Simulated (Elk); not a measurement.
A self-consistent single point of MgSe (F-43m, 2 atoms in the cell) with Elk.

Method of the run: Elk with PBEsol, all-electron FP-LAPW, Elk's shipped species files, APW+lo basis with extra local orbitals.

The change in words: lattice scaled by 0.98. Reference geometry:
```xyz
2
Lattice="0.0000 2.9689 2.9689 2.9689 0.0000 2.9689 2.9689 2.9689 0.0000" Properties=species:S:1:pos:R:3 pbc="T T T"
Mg     0.0000     0.0000     0.0000
Se     1.4845     1.4845     1.4845
```

Reference input (self-consistent single point, DFT, PBEsol, all-electron FP-LAPW, Elk's shipped species files, APW+lo basis with extra local orbitals): xctype = 22; rgkmax = 8; stype = 3; swidth = 0.000734986 Ha; ngridk = 7 7 7; gmaxvr = 16 1/bohr; nxlo = 2; lorbcnd = true; lmaxi = 3. This run's input differs from it in these lines:

```diff
@@ -31,5 +31,5 @@
 avec
-    0.0000000000    2.9689300000    2.9689300000
-    2.9689300000    0.0000000000    2.9689300000
-    2.9689300000    2.9689300000    0.0000000000
+    0.0000000000    2.9095510000    2.9095510000
+    2.9095510000    0.0000000000    2.9095510000
+    2.9095510000    2.9095510000    0.0000000000
```

The program printed (abridged):

```
│ Self-consistent loop started │
│ Loop number : 1 │
 total energy                :     -2635.32448964
│ Loop number : 2 │
 total energy                :     -2635.22399367
RMS change in Kohn-Sham potential (target) :   0.5371629338     (  0.1000000000E-05)
Absolute change in total energy (target)   :   0.1004959712     (  0.1000000000E-03)
│ Loop number : 3 │
 total energy                :     -2633.27333288
RMS change in Kohn-Sham potential (target) :   0.3819109136     (  0.1000000000E-05)
Absolute change in total energy (target)   :    1.975784785     (  0.1000000000E-03)
│ Loop number : 4 │
   [... lines left out ...]
Absolute change in total energy (target)   :   0.1119385819E-02 (  0.1000000000E-03)
│ Loop number : 13 │
 total energy                :     -2628.64151633
RMS change in Kohn-Sham potential (target) :   0.3281716401E-06 (  0.1000000000E-05)
Absolute change in total energy (target)   :   0.2756913223E-03 (  0.1000000000E-03)
│ Loop number : 14 │
 total energy                :     -2628.64151691
RMS change in Kohn-Sham potential (target) :   0.1523552701E-06 (  0.1000000000E-05)
Absolute change in total energy (target)   :   0.6834555688E-04 (  0.1000000000E-03)
Convergence targets achieved

│ Loop number : 15 │

Energies :
 Fermi                       :     0.916891464894E-01
 total energy                :     -2628.64151347

Density of states at Fermi energy :   0.1361999071E-06
 (states/Hartree/unit cell)

Estimated indirect band gap :   0.1004403581
 from k-point      1 to k-point      1
Estimated direct band gap   :   0.1004403581
 at k-point      1

Charges :
 core                        :    20.00000000
 valence                     :    26.00000000
 interstitial                :    2.817737744
 muffin-tins (core leakage)
  species :    1 (Mg)
   atom    1                 :    10.53676207     (   0.000000000    )
  species :    2 (Se)
   atom    1                 :    32.64550018     (  0.6001043443E-04)
 total in muffin-tins        :    43.18226226
 total calculated charge     :    45.98413894
 total charge                :    46.00000000
 error                       :   0.1586105950E-01

│ Self-consistent loop stopped │
```

The run converged in 15 iterations. The count includes the last loop, which Elk runs after its targets are met. Against the reference run the free energy rises by 25.7 meV/atom and the gap on the mesh goes from 2.466 to 2.733 eV.

The starting cell comes from a database of computed structures (which also holds hypothetical and non-ambient phases and stackings), without a prior relaxation at this level. For this run, on top of that: lattice scaled by 0.98. Values depend on the basis (sphere radii, cutoffs, local orbitals), which need not be converged.
